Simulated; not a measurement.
The Bader charge of H in a series of structures.

Cell A: HC16 (Cm), 17 atoms in the cell; this is a structure built by hand that this text hasn't matched to a measured one, k-point mesh 8×8×5 on the run's own vectors.
```
C16H
1.0
   -4.28312     2.47252    -0.00356
   -4.28312    -2.47252    -0.00356
   -1.42135     0.00000     6.90232
C H
16 1
Cartesian
  0.06787   0.00000   0.07969
 -1.38823   0.00000   0.35791
 -8.60477   0.00000   3.67646
 -1.46821   0.00000   3.67937
 -2.11570  -1.26065   0.07613
 -3.52522  -1.24367   0.07393
 -6.46631   1.23441   3.67956
 -3.60981  -1.23665   3.68134
 -2.11570   1.26065   0.07613
 -3.52522   1.24367   0.07393
 -6.46631  -1.23441   3.67956
 -3.60981   1.23665   3.68134
 -4.24320   0.00000   0.11491
 -5.67936   0.00000   0.07158
 -4.32397   0.00000   3.67201
 -5.75193   0.00000   3.67898
 -1.39154   0.00000   1.49073
```

Cell B: HC6 (P31m), 7 atoms in the cell; this is a structure built by hand that this text hasn't matched to a measured one, k-point mesh 8×12×12 on the run's own vectors.
```yaml
crystal:
  lattice:
    - [0.00000, 0.00000, 3.53707]
    - [4.29882, 0.00000, 0.00000]
    - [-2.14941, 3.72289, 0.00000]
  atoms:
    - { symbol: C, position: [0.03125, 0.66019, 0.00000] }
    - { symbol: C, position: [0.94406, 0.00000, 0.00000] }
    - { symbol: C, position: [0.03125, 0.00000, 0.66019] }
    - { symbol: C, position: [0.03892, 0.33333, 0.66667] }
    - { symbol: C, position: [0.03125, 0.33981, 0.33981] }
    - { symbol: C, position: [0.03892, 0.66667, 0.33333] }
    - { symbol: H, position: [0.62106, 0.00000, 0.00000] }
```

All numbers come from an electronic-structure code, plane waves with PAW, the program's default PAW set, cutoff 420 eV, 500 eV for r2SCAN. The structures are at rest with PBE+D3(BJ); other levels are single points on them. HSE06 runs on coarser k-point meshes. Some cells are metallic or hold partly filled levels, where a hybrid on a coarse mesh is less sure. Neutral cells, run without spin polarization; each holds an odd number of electrons, so a magnetic state could lie lower and wasn't tried. Fermi-Dirac smearing of at most 0.05 eV in the solids, energies taken to zero width. The lattices are those relaxed with PBE+D3(BJ), so at other levels the solids can be strained, which adds to the spread. Larger cells are relaxed on a coarser mesh till forces fall under 0.03 eV/Å, which some starts already meet. Cells are local rest points, mostly with their start's symmetry. A dispersion term ran beside these levels; it doesn't touch the electrons. Electrons of density maxima off the nuclei are shared among the atoms. Mean over the atoms, with the range where they differ; positive means electrons lost.

**Question.** What does r2SCAN give for the Bader charge of H of each cell (e)?

**Answer.** 
```tsv
system	r2SCAN
A	0.11
B	0.08
```

With r2SCAN the value differs by no more than 0.03 e between the cells.

**Question.** How do the other levels compare?

**Answer.** 
| system | PBE | HSE06 |
|---|---|---|
| A | 0.11 | 0.12 |
| B | 0.09 | 0.10 |

With PBE the value differs by no more than 0.02 e between the cells. With HSE06 the value differs by no more than 0.02 e between the cells.
